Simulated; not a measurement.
**Point defect Li interstitial in rutile GeO2**

Computed with PBE, PAW (plane waves to 420 eV). The supercell holds 72 host sites (2×2×3 repeats of the unit cell), with a 2×2×2 shifted k-point sampling for the final energies. Site at the start: void with 4O nearest, no. 2. Finite-size correction: monopole term and site-potential alignment. Dielectric constants: PBE linear response of the host. A cell of this size leaves errors of a few tenths of an eV.  Spin–orbit coupling is left out. Each state is the lowest found from its start.

The name describes the start; the neighbours show where the added atom ended.

| charge | moment (μB) | largest move off a lattice site (Å) | neighbours of the added atom at the end (Å) | image correction with alignment (eV) |
|---|---|---|---|---|
| +1 | not spin-polarised | 0.14 | O 1.80, O 1.80, O 1.80, O 1.80 | 0.21 |
| 0* | quenched | 0.14 | O 1.80, O 1.80, O 1.80, O 1.80 | – |

* At this level the carrier isn't localised at the defect: at charge 0 electrons occupy the conduction band. Such a state is shallow or no state of the defect, and this cell gives it no level.

Starting moments that weren't kept: charge 0 began with 1 μB and ended with 0.0.

No other site or start that was run ended lower by more than 0.1 eV.

Flagged in the runs: a host whose relaxation on this sampling wasn't shown to rest, a strain field that reaches the edge of the cell.
